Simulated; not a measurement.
Output of an unnamed-code run (abridged):

```
WARN dft: RAYON_NUM_THREADS=1 ignored (pool sized by the plan → 1); use --threads N
Pseudopotentials: kind: paw
Pseudopotential: Li, paw, valence charge 3
Pseudopotential: Se, paw, valence charge 16
Crystal: 3 atoms, lattice volume = 53.194 Å³
Basis set: ecut = 420 eV, 1037 PW (Γ)
Bands: 15, of which v1, the nominal top of the filled ones, is band 11 counted from 1 (10 counted from 0)
Symmetry: 8 space group operations
Space group: I4mm (ITA 107), of the structure as read, at distance tolerance 3.8e-5 Å
k-points: 40 of 343 (time reversal used)
PAW frozen core: Se, regenerated for the run's functional, and the local potential with it
Initial density: superposition of atomic densities (neutral atoms: chi_scale 0, normalization atom), corrected by the library's trained network
Initial wavefunctions: pseudopotential atomic-orbital guess
Eigensolver: davidson
Functional: x = slater, c = lda
SCF iter   1: F=—  HF=-5790.449868 eV  |F-HF|=—  |Δ(HF+E_count)|=         —  Δρ=5.38e-3  dr2=5.35e-3  ethr=1.77e-3  ⟨swp⟩=5.7  Hψ=2814  notcnv=0
all-band conjugate gradients solve this SCF's bands
preconditioner: auto → none
SCF iter   2: F=—  HF=-5790.440921 eV  |F-HF|=—  |Δ(HF+E_count)|=   8.95e-3  Δρ=2.24e-3  dr2=1.05e-3  ethr=2.43e-5  ⟨swp⟩=2.0  Hψ=1320  notcnv=0
SCF iter   3: F=—  HF=-5790.439476 eV  |F-HF|=—  |Δ(HF+E_count)|=   1.45e-3  Δρ=5.00e-4  dr2=1.50e-4  ethr=4.75e-6  ⟨swp⟩=2.0  Hψ=1200  notcnv=0
SCF iter   4: F=—  HF=-5790.439391 eV  |F-HF|=—  |Δ(HF+E_count)|=   8.44e-5  Δρ=1.20e-4  dr2=5.40e-6  ethr=6.83e-7  ⟨swp⟩=2.0  Hψ=1199  notcnv=0
SCF iter   5: F=—  HF=-5790.439390 eV  |F-HF|=—  |Δ(HF+E_count)|=   1.09e-6  Δρ=1.23e-5  dr2=7.87e-8  ethr=2.45e-8  ⟨swp⟩=2.4  Hψ=926  notcnv=0
SCF iter   6: F=-5790.439390 eV  HF=-5790.439390 eV  |F-HF|=1.68e-8  |Δ(HF+E_count)|=   1.20e-7  Δρ=2.42e-6  dr2=3.00e-9  ethr=3.58e-10  ⟨swp⟩=4.8  Hψ=2491  notcnv=0
SCF 1 converged in 6 iterations: F = -5790.439390 eV  dr2 = 3.00e-9
SCF converged after 6 iterations
Free energy (F): -5790.439390 eV
Harris-Foulkes:  -5790.439390 eV  (|F-HF|=1.68e-8)
Internal energy: -5790.439390 eV  (E = F + TS)
E sigma→0 (E₀):  -5790.439390 eV
Fermi energy:    4.777744 eV
--- Per-component energies (eV) ---
  E_band       = -590.742017
  E_kinetic    = 164.930431
  E_local      = -3012.038171  (includes V_loc(G=0)·N_el)
  E_nonlocal   = -655.990887
  E_hartree    = 1424.407168
  E_xc         = -126.169171
  E_vxc        = -127.946729  (∫ρ·V_xc dr)
  E_paw        = -1863.544953  (= ΣΔE_a)
  E_vpaw       = 191.489474  (= ΣTr[D̂ρ^β])
  E_aug_tail   = -0.000499  (compensation charges beyond the density's cutoff)
  E_ewald      = -1724.250670
  E_core_change = 2.217362  (= ΣΔE_core)
  E_smearing   = -0.000000  (= −TS)
  E_closure    = 0.000000  (closes the sum)
  Σ components = -5790.439390   (vs F -5790.439390, Δ=0.00e0)
--- Forces (eV/Å), atoms counted from 1 ---
  atom   1  Li     0.00000000    -0.00000000     0.07916840
  atom   2  Li     0.00000000     0.00000000     0.07916840
  atom   3  Se     0.00000000     0.00000000    -0.15827917
  max |Σ_I F_I| component: 5.76e-5 eV/Å
--- Stress (GPa, compression-positive) ---
       -2.042984       0.000000       0.000000
        0.000000      -2.042984       0.000000
        0.000000       0.000000      -2.073567
  P = ⅓ Tr σ = -2.0532 GPa (-20.532 kbar)
  The stress holds the Pulay correction. Without it, at fixed plane waves, as pw.x and ABINIT print it: P = -2.0679 GPa
--- Band table (eV; the first three rows and the last of 40) ---
  k-point 0: bands = ["-42.4907", "-42.4907", "-42.4907", "-42.4862", "-42.4862", "-40.3546", "-40.3256", "-8.1837", "3.3103", "3.3103", "3.3171", "6.5765", "8.8080", "8.8120", "8.8120"]
  k-point 1: bands = ["-42.4908", "-42.4907", "-42.4907", "-42.4862", "-42.4862", "-40.3531", "-40.3268", "-8.1209", "2.4708", "3.1872", "3.1927", "7.1803", "9.0811", "9.1034", "9.3304"]
  k-point 2: bands = ["-42.4909", "-42.4906", "-42.4906", "-42.4862", "-42.4862", "-40.3488", "-40.3304", "-7.9703", "1.2062", "2.9484", "2.9532", "7.8815", "9.3667", "9.3696", "10.3821"]
  k-point 39: bands = ["-42.4913", "-42.4906", "-42.4905", "-42.4862", "-42.4861", "-40.3432", "-40.3348", "-7.7063", "1.0599", "1.5177", "1.9078", "6.6004", "9.8240", "12.6164", "12.9421"]
```

The structure:

```
CELL_PARAMETERS angstrom
      0.00000     2.98500     2.98500
      2.98500     0.00000     2.98500
      2.98500     2.98500     0.00000
ATOMIC_POSITIONS crystal
  Li 0.25000 0.25000 0.25000
  Li 0.75000 0.75000 0.75000
  Se 0.00838 0.00838 0.99162
```

Problem. Write an input that gives this output.

Solution. Other spellings and defaults could give the same log, and not every line can be read from it. The input that was run (DFT, LDA (PW92), plane waves, default PAW files made with PBE):

Unnamed-code input:
```yaml
crystal:
  lattice:
    - [0.000000, 2.985000, 2.985000]
    - [2.985000, 0.000000, 2.985000]
    - [2.985000, 2.985000, 0.000000]
  atoms:
    - { symbol: Li, position: [0.250000, 0.250000, 0.250000] }
    - { symbol: Li, position: [0.750000, 0.750000, 0.750000] }
    - { symbol: Se, position: [0.008375, 0.008375, -0.008375] }
basis:
  ecutwfc: 420.0
kpoints:
  mp_grid: { grid: [7, 7, 7] }
hamiltonian:
  xc: lda
  pseudopotentials: { kind: paw }
scf:
  occupations: { method: fermi_dirac, width: 0.01 }
output:
  forces: true
  eigenvalues: true
  stress: true
```

The starting cell has typed, rounded lattice constants, without a prior relaxation at this level. Its lattice was rescaled by up to half a per cent. One atom was moved a little off its site on purpose. The unnamed code's pressure includes its estimate of the finite-basis (Pulay) stress.

The unnamed code is a quantum-chemistry and plane-wave program.
